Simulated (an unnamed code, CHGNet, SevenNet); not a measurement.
## SrTiO3 (I4/mcm, No. 140, 10 atoms in the cell; start mp-4651): equilibrium lattice constant a by level of theory

No measured value is used here.

```csv
level (code),value (Å)
CHGNet 0.3.0,5.571
SevenNet-0,5.567
SevenNet-l3i5,5.566
PBEsol (unnamed code),5.487
r²SCAN (unnamed code),5.518
```

CHGNet 0.3.0, SevenNet-0, SevenNet-l3i5, PBEsol, r²SCAN: the relaxation could not lower the start's symmetry, so the cell can be a saddle point above a distorted one. The unnamed code's density-functional and Hartree–Fock values are scalar-relativistic unless marked +SOC, with PAW data made under PBE.

Machine-learned potentials (CHGNet 0.3.0, SevenNet-0, SevenNet-l3i5) are trained on DFT data: a solid inside that data is no test of them.

A start named mp-… is a Materials Project structure, which need not be a measured phase.

The unnamed code is a quantum-chemistry and plane-wave program.
